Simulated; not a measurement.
Effect of Cu → As on Al2Cu

Consider Al₂Cu (space group I4/mcm, No. 140; a = 6.0062 Å, c = 4.7905 Å).

The change: As takes the place of Cu on all its sites; the structure is relaxed again.

Method: r2SCAN (PAW; 500 eV plane waves; no spin-orbit coupling), earlier PAW set. Settings: 12×12×12 k-points, 0.05 eV Fermi–Dirac smearing.

The volume per atom rises by 3.75 Å³, from 14.40 Å³ to 18.15 Å³ and the density decreases by 0.59 g/cm³ (4.52 g/cm³ → 3.93 g/cm³). The lattice parameter a shrinks by 0.581 Å, from 6.006 Å to 5.425 Å and the c/a ratio rises by 0.5666, from 0.798 to 1.364. The shortest interatomic distance goes up by 0.327 Å, from 2.395 Å to 2.722 Å and the band gap stays zero.

Final structure:

```yaml
crystal:
  lattice:
    - [-2.71264, 2.71264, 3.70062]
    - [2.71264, -2.71264, 3.70062]
    - [2.71264, 2.71264, -3.70062]
  atoms:
    - { symbol: Al, position: [0.67762, 0.17762, 0.85524] }
    - { symbol: Al, position: [0.82238, 0.67762, 0.50000] }
    - { symbol: Al, position: [0.17762, 0.32238, 0.50000] }
    - { symbol: Al, position: [0.32238, 0.82238, 0.14476] }
    - { symbol: As, position: [0.25000, 0.25000, 0.00000] }
    - { symbol: As, position: [0.75000, 0.75000, 0.00000] }
```

No phonon test of stability was made. As relaxed here, Al2As is a hypothetical phase, not in the database extracts checked. All final runs are without spin polarisation. Al2As changed shape or symmetry markedly on relaxing and may have left the parent's structure type.
